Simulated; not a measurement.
Given:

End structure of F on the 1x1 (0001) surface of Nb2AlC (cut with top plane Al), one in a 1x1 cell, started at the site 'hollow Al-Al-Al over C at depth 3.5 Å':

```yaml
crystal:
  lattice:
    - [3.11756, 0.00000, 0.00000]
    - [-1.55878, 2.69988, 0.00000]
    - [0.00000, 0.00000, 33.00000]
  atoms:
    - { symbol: Al, position: [0.33333, 0.66667, 0.28941] }
    - { symbol: Nb, position: [0.66667, 0.33333, 0.35691] }
    - { symbol: C, position: [0.00000, 0.00000, 0.39442] }
    - { symbol: Nb, position: [0.33333, 0.66667, 0.43186] }
    - { symbol: Al, position: [0.66667, 0.33333, 0.50008] }
    - { symbol: Nb, position: [0.33333, 0.66667, 0.56839] }
    - { symbol: C, position: [0.00000, 0.00000, 0.60627] }
    - { symbol: Nb, position: [0.66667, 0.33333, 0.64351] }
    - { symbol: Al, position: [0.33333, 0.66667, 0.71074] }
    - { symbol: F, position: [0.00000, 0.00000, 0.74675] }
```

Model: 10-atom slab, 13.9 Å thick at the start under the adsorbate, 10x10x1 mesh, Fermi-Dirac 0.1 eV, dipole correction, 4 atoms held, the rest relaxed; held to the start's symmetry, so lower structures may exist; no spin, no spin-orbit, no U, no dispersion correction. At the end it is bonded to Al. In PBE this state lies 0.09 eV over the lowest of the starts that converged ('bridge Al-Al (span 3.1 Å)').

A negative adsorption energy means that the adsorbate is more stable on the surface than in its reference.

Question: Predict the change of the step from the bottom to the top vacuum level, against the clean slab from PBE run with an electronic-structure code.

Answer: 0.63 eV

Question: What is the computed work function of the top face (PBE)?

Answer: 4.77 eV

Question: Estimate the change of the work function that PBE returns for this input.

Answer: 0.64 eV

Question: Estimate the adsorption energy against ½ F2(g) that PBE returns for this input.

Answer: -419 kJ/mol
